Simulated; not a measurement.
**InN: pressure series**

Take InN in the wurtzite structure (space group P6_3mc, No. 186; a = 3.581 Å, c = 5.788 Å) as the base.

Cell and atoms are relaxed at each pressure.

The values are results of PBE (plane waves to 420 eV, PAW, no spin-orbit coupling), not measurements.

```
change             lattice parameter a  band gap
-----------------  -------------------  --------
base                           3.581 Å      zero
pressure −2 GPa                3.601 Å      zero
pressure −1 GPa                    ___      zero
pressure 0.9 GPa               3.572 Å      zero
pressure 2.1 GPa               3.561 Å      zero
pressure 4.5 GPa               3.541 Å      zero
pressure 9 GPa                 3.507 Å      zero
pressure 15 GPa                3.469 Å      zero
pressure 22.5 GPa              3.429 Å   0.11 eV
pressure 30 GPa                3.395 Å   0.19 eV
```

**Question.** What belongs in the blanks?

**Answer.** 
- pressure −1 GPa, lattice parameter a: 3.590 Å

The mesh was chosen for an insulator and is coarse for the gapless case. Load acts through the strain it causes; cell and atoms are relaxed under it. Whether these cells are dynamically stable was not tested. Tetrahedral semiconductors of this kind turn to denser phases somewhere between about 1 and 50 GPa; those were not computed, so compressed cells here can lie past the real transition. The final runs are not spin-polarised. Gaps under 0.05 eV, about the width of the smearing, are given as zero. The zero or small gap of InN can change with the level of theory.

The program is a code for electronic structure.
